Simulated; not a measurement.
Input:

```yaml
crystal:
  lattice:
    - [4.42795, 0.00000, 0.00000]
    - [0.00000, 4.42795, 0.00000]
    - [0.00000, 0.00000, 2.88421]
  atoms:
    - { symbol: Ge, position: [0.50000, 0.50000, 0.50000] }
    - { symbol: Ge, position: [0.00000, 0.00000, 0.00000] }
    - { symbol: O, position: [0.69369, 0.69369, 0.00000] }
    - { symbol: O, position: [0.30631, 0.30631, 0.00000] }
    - { symbol: O, position: [0.80631, 0.19369, 0.50000] }
    - { symbol: O, position: [0.19369, 0.80631, 0.50000] }
```

Level of theory: PBEsol with spin-orbit coupling, rigid bands (plane waves, PAW). Condition of this run: spin-orbit coupling switched on. How the cell was made: cell and atoms relaxed with PBEsol.

Question: Predict the electron conductivity mass (n e² τ/σ) at 300 K, by direction if it differs.

Answer: 0.26 (x), 0.26 (y), 0.21 (z) mₑ.

Question: What conductivity effective mass do dilute holes have at 300 K?

Answer: 1.19 (x), 1.19 (y), 1.92 (z) mₑ.

Question: And the band gap?

Answer: 1.57 eV at this level; semilocal functionals usually fall short of the measured gap.

Rigid bands, one relaxation time for all states, no polarons.
